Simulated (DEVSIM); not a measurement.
Device: TiN/SiO2/p-Si capacitor, at 400 K.

| layer (left to right) | material | thickness (nm) | Na (cm⁻³) |
|---|---|---|---|
| 1 | SiO2 | 31.0 | - |
| 2 | Si | 3500 | 2.7e16 |

Metal gate on the left, work function 4.7 eV. Fixed charge at the semiconductor interface 0 cm⁻² (in units of +e); no interface traps.

The device is made up for the run: typed textbook-type constants, with dimensions and the other settings drawn at random. Values at 300 K; Nc and Nv go as T^1.5, mobilities as T to minus their exponent, the gap by Varshni's rule with the affinity fixed.

```tsv
parameter	SiO2	Si
gap (eV)	9	1.124
affinity (eV)	0.9	4.05
permittivity	3.9	11.7
Nc (cm⁻³)	-	2.86e19
Nv (cm⁻³)	-	3.1e19
Varshni α (eV/K)	-	0.000473
Varshni β (K)	-	636
```

Model (solved in DEVSIM): 1D Poisson equation in equilibrium, Boltzmann statistics, complete ionisation; no quantum confinement or tunnelling. Metal contacts follow the ideal Schottky-Mott rule: no Fermi-level pinning, no interface dipoles.

Base results: flat-band voltage (V) -0.19; minimum of the low-frequency capacitance (μF/cm²) 0.0449.

Problem. What follows from this one change: temperature 400 → 300 K?

Solution. flat-band voltage -0.19 → -0.29 V; minimum of the low-frequency capacitance 0.0449 → 0.0395 μF/cm².

Problem. What follows from this one change: substrate doping 2.7e+16 → 2.7e+15 cm^-3?

Solution. flat-band voltage -0.19 → -0.11 V; minimum of the low-frequency capacitance 0.0449 → 0.0235 μF/cm².

Problem. What follows from this one change: fixed charge 0 → 2.1e+11 cm^-2?

Solution. flat-band voltage -0.19 → -0.49 V; minimum of the low-frequency capacitance little changed (0.0451 μF/cm²).

Problem. What follows from this one change: gate work function 4.7 → 4.55 eV?

Solution. flat-band voltage -0.19 → -0.34 V; minimum of the low-frequency capacitance little changed (0.0456 μF/cm²).

Problem. What follows from this one change: interface trap density 0 → 3e+11 cm^-2 eV^-1?

Solution. flat-band voltage -0.19 → -0.41 V; minimum of the low-frequency capacitance 0.0449 → 0.0584 μF/cm².
